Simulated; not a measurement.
Consider the formation energy of Sb2Se3 (Pnma) from the elements. Reaction: 3 Se (P3₁21) + 2 Sb (R-3m) → Sb2Se3 (Pnma). Negative: the products are lower in energy. The value is per atom of the solid.

Sb2Se3 (Pnma), 20 atoms in the cell, k-point mesh 8×3×3 on the run's own vectors.
```
CELL_PARAMETERS angstrom
      0.00000     3.98890     0.00000
      0.00000     0.00000    11.34042
     11.70118     0.00000     0.00000
ATOMIC_POSITIONS crystal
  Sb 0.75000 0.04024 0.15086
  Sb 0.25000 0.95976 0.84914
  Sb 0.25000 0.54024 0.34914
  Sb 0.75000 0.45976 0.65086
  Sb 0.25000 0.32962 0.02013
  Sb 0.75000 0.67038 0.97987
  Sb 0.75000 0.82962 0.47987
  Sb 0.25000 0.17038 0.52013
  Se 0.75000 0.13310 0.94454
  Se 0.25000 0.86690 0.05546
  Se 0.25000 0.63310 0.55546
  Se 0.75000 0.36690 0.44454
  Se 0.25000 0.19882 0.21602
  Se 0.75000 0.80118 0.78398
  Se 0.75000 0.69882 0.28398
  Se 0.25000 0.30118 0.71602
  Se 0.75000 0.05304 0.62909
  Se 0.25000 0.94696 0.37091
  Se 0.25000 0.55304 0.87091
  Se 0.75000 0.44696 0.12909
```

Se (P3₁21), 3 atoms in the cell, k-point mesh 12×12×8 on the run's own vectors. Conventional cell: a = b = 4.0658 Å, c = 5.1310 Å, α = β = 90.00°, γ = 120.00°.

Sb (R-3m), 2 atoms in the cell, k-point mesh 10×10×10 on the run's own vectors. Conventional cell: a = b = 4.3241 Å, c = 11.0498 Å, α = β = 90.00°, γ = 120.00°.

Plane-wave PAW calculations with the program, its default PAW set, cutoff 420 eV, 500 eV for r2SCAN. The structures are at rest with PBE+D3(BJ); other levels are single points on them. HSE06 runs on coarser k-point meshes, mended by the PBE difference between the two meshes. Some cells are metallic or hold partly filled levels, where a hybrid on a coarse mesh is less sure. Neutral cells; Fermi-Dirac smearing of at most 0.05 eV in the solids, energies taken to zero width. The lattices are those relaxed with PBE+D3(BJ), so at other levels the solids can be strained, which adds to the spread. Larger cells are relaxed from a start prepared with the learned potential CHGNet, on a coarser mesh till forces fall under 0.03 eV/Å, which some starts already meet. A dispersion term (D3(BJ), or D4 for r2SCAN) was computed beside these levels and is taken off wherever the name lacks it. Nuclei at rest; no vibrational terms. Cells are local rest points, mostly with their start's symmetry. The runs are scalar-relativistic, without spin-orbit coupling.

Estimate the value that r2SCAN returns for this input.

-0.29 eV/atom, for 3 Se (P3₁21) + 2 Sb (R-3m) → Sb2Se3 (Pnma).

What do the other levels give, and how wide is the spread?


```tsv
Functional	value (eV/atom)	less r2SCAN
PBE	-0.26	0.03
PBE+D3(BJ)	-0.26	0.03
HSE06	-0.29	0.00
```

The levels span 0.03 eV/atom, from r2SCAN (-0.29) to PBE (-0.26).
